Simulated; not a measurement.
Start from MoSi₂ (space group P6_222, No. 180; a cell from a computed database, its experimental status unchecked).

```
CELL_PARAMETERS angstrom
      4.61336     0.00000     0.00000
     -2.30668     3.99529     0.00000
      0.00000     0.00000     6.60940
ATOMIC_POSITIONS crystal
  Si 0.16397 0.83603 0.83333
  Si 0.32795 0.16397 0.16667
  Si 0.16397 0.32795 0.50000
  Si 0.83603 0.16397 0.83333
  Si 0.67205 0.83603 0.16667
  Si 0.83603 0.67205 0.50000
  Mo 0.50000 0.00000 0.50000
  Mo 0.50000 0.50000 0.83333
  Mo 0.00000 0.50000 0.16667
```

Cartesian axes are those of the cell as printed.

All numbers come from DFT with PBE, PAW potentials and a 420 eV plane-wave cutoff, no spin-orbit coupling, earlier PAW set.

For the base:

- Width of the top valence band: 1.38 eV
- Band gap: 0.06 eV
- Shortest interatomic distance: 2.563 Å

Modification: compressive biaxial strain of 4.86 % in the plane normal to [001], as in epitaxy on a mismatched substrate; the out-of-plane cell vector and the atoms relax.

### Question
Predict the new ratio −ε⊥/ε∥.

### Answer
The ratio −ε⊥/ε∥ amounts to 0.66.

### Question
How does this affect the width of the top valence band?

### Answer
The width of the top valence band decreases by 0.20 eV to 1.18 eV.

### Question
Predict the new band gap.

### Answer
The band gap increases by 0.24 eV (0.06 eV → 0.30 eV).

### Question
Predict the new shortest interatomic distance.

### Answer
The shortest interatomic distance falls by 0.062 Å to 2.501 Å.

Stability against distortions was not tested. A zero or small gap of MoSi2 can be the functional's error rather than a property of the material.
